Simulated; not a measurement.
Base system: ScAl₃ in the Cu3Au type structure (space group Pm-3m, No. 221; relaxed with 0.1 eV smearing).

```xyz
4
Lattice="4.1067 0.0000 0.0000 0.0000 4.1067 0.0000 0.0000 0.0000 4.1067" Properties=species:S:1:pos:R:3 pbc="T T T"
Al     0.0000     2.0533     2.0533
Al     2.0533     2.0533     0.0000
Al     2.0533     0.0000     2.0533
Sc     0.0000     0.0000     0.0000
```

Cartesian axes are those of the cell as printed.

The values are results of PBE, scalar-relativistic without spin-orbit coupling, not measurements.

For the base:

The shortest interatomic distance is 2.904 Å.

One thing is altered: the symmetric strain tensor [0.0173 0.0025 -0.0045; 0.0025 -0.0104 -0.0131; -0.0045 -0.0131 -0.0046]; the atoms relax in the strained cell.

Question: Estimate the effect on the stress.

Answer: The stress (xx, yy, zz, yz, xz, xy; compression positive) amounts to (-2.4, 1.5, 0.8, 2.0, 0.6, -0.3) GPa.

Question: What does the calculation give for the energy relative to the base after the change?

Answer: The energy grows by 6.5 meV/atom.

Question: Estimate the effect on the shortest interatomic distance.

Answer: The shortest interatomic distance drops by 0.060 Å, from 2.904 Å to 2.844 Å.

Whether these cells are dynamically stable was not tested. The final runs are not spin-polarised.
